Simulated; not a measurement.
(Ga,In)P: Ga$_{3}$InP$_{4}$

A 16-atom cell of (Ga,In)P started in the wurtzite structure, site fractions Ga 0.750, In 0.250, short-range order -0.11 among the nearest mixed sites of the first mixed sublattice (0 is random, a negative value favours unlike neighbours), space group Pmc2_1 at the end, an ordered arrangement that its symmetry holds.

The mixing enthalpy is taken against the end members in the wurtzite type (which need not be the stable form of GaP and InP), relaxed in the same cell and mesh.

Level of theory: PBE (plane waves to 420 eV, PAW). Spin–orbit coupling is left out; PBE gaps are too small against experiment. Its k-point mesh 3×4×4, Fermi–Dirac width 0.01 eV.

- volume per atom = 22.14 Å³
- Ga–P bonds (within 1.22 times the sum of covalent radii) = 2.394 Å on average, from 2.375 to 2.415 (24)
- In–P bonds (within 1.22 times the sum of covalent radii) = 2.554 Å on average, from 2.550 to 2.559 (8)
- mixing enthalpy per site of the mixed sublattice = 23 meV
- departure of the mean lattice parameter from Vegard's line = under 0.15 %, inside the noise of the relaxations
- PBE gap over the mesh and listed points off it = 1.19 eV

```yaml
crystal:
  lattice:
    - [7.93305, 0.00000, 0.00000]
    - [0.00000, 6.85541, 0.00000]
    - [0.00000, 0.00000, 6.51479]
  atoms:
    - { symbol: Ga, position: [0.99078, 0.33620, 0.00055] }
    - { symbol: Ga, position: [0.50922, 0.33620, 0.00055] }
    - { symbol: In, position: [0.25000, 0.82922, 0.00201] }
    - { symbol: Ga, position: [0.75000, 0.83387, 0.99977] }
    - { symbol: In, position: [0.25000, 0.17078, 0.50201] }
    - { symbol: Ga, position: [0.75000, 0.16613, 0.49977] }
    - { symbol: Ga, position: [0.50922, 0.66380, 0.50055] }
    - { symbol: Ga, position: [0.99078, 0.66380, 0.50055] }
    - { symbol: P, position: [0.98549, 0.33978, 0.36832] }
    - { symbol: P, position: [0.51451, 0.33978, 0.36832] }
    - { symbol: P, position: [0.25000, 0.81185, 0.39404] }
    - { symbol: P, position: [0.75000, 0.83852, 0.37045] }
    - { symbol: P, position: [0.25000, 0.18815, 0.89404] }
    - { symbol: P, position: [0.75000, 0.16148, 0.87045] }
    - { symbol: P, position: [0.51451, 0.66022, 0.86832] }
    - { symbol: P, position: [0.98549, 0.66022, 0.86832] }
```
